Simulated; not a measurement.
Consider ZrO$_{2}$ in the fluorite structure (space group Fm-3m, No. 225; a = 5.116 Å). Axes: x, y, z lie along the cube axes.

(Cell as relaxed with PBE.)

Levels (PAW, earlier PAW set): PBE (420 eV, without spin-orbit coupling); r2SCAN (500 eV, no spin-orbit coupling).

Each level relaxes its own structure.

```
base                      PBE    r2SCAN
-------------------  --------  --------
volume per atom      11.16 Å³  10.98 Å³
lattice parameter a   5.116 Å   5.089 Å
band gap              3.32 eV   3.89 eV
```

Modification: biaxial strain +2.90 %, plane normal [110], relaxed out of plane (Cartesian); in-plane vectors clamped, the third vector and the atoms free.

```csv
quantity,PBE,r2SCAN
energy relative to the base (free energy F),+21 meV/atom,[?]
band gap,3.00 eV,[?]
"pressure (mean of the normal stresses, compression positive)",-6.73 GPa,[?]
```

Q: Given the PBE results, estimate those of r2SCAN.

A: 
- energy relative to the base (free energy F), r2SCAN: +23 meV/atom
- band gap, r2SCAN: 3.55 eV
- pressure (mean of the normal stresses, compression positive), r2SCAN: -7.42 GPa

PBE's energy relative to the base lies 1.8 meV/atom below r2SCAN's; PBE's band gap lies 0.544 eV below r2SCAN's; PBE's pressure lies 0.685 GPa above r2SCAN's. Neither level is exact; r2SCAN is the comparison here, not a measurement.

A biaxial case was relaxed in a doubled cell and then solved in the primitive one. Whether these cells are dynamically stable was not tested. This is not the structure that ZrO2 has at room temperature and ambient pressure.
